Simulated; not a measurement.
Base system: BAs (space group P6_422, No. 181; a = 3.4290 Å, c = 7.4031 Å; a hypothetical phase, not in the database extracts checked).

Perturbation: a hydrostatic pressure of 0.7 GPa.

Levels (PAW): PBEsol (420 eV, no spin-orbit coupling); PBEsol+SOC (420 eV, noncollinear with spin-orbit coupling).

The geometry is relaxed with PBEsol.

- PBEsol band gap = 0.30 eV
- PBEsol hole mass = 0.20 mₑ along c, 0.41 mₑ across (at Γ)
- PBEsol valence-band top at Γ = 0.00, -0.96, -1.26 eV

With PBEsol+SOC at the same geometry, the band gap is nearly the same (0.29 eV against 0.30 eV with PBEsol); the hole mass stays 0.20 mₑ along c, 0.41 mₑ across (at Γ); the valence-band top at Γ (three highest Kramers pairs, from the VBM) goes from 0.00, -0.96, -1.26 eV to 0.00, -0.96, -1.21 eV.

Single points use the geometry relaxed with PBEsol. The spin-orbit shifts are approximate. Load acts through the strain it causes; cell and atoms are relaxed under it. Masses are band curvatures over ±0.01 Å⁻¹ around the edge. Whether these cells are dynamically stable was not tested. The base started in P3_121 and relaxed to P6_422 at this level. The zero or small gap of BAs under pressure 0.7 GPa can change with the level of theory.
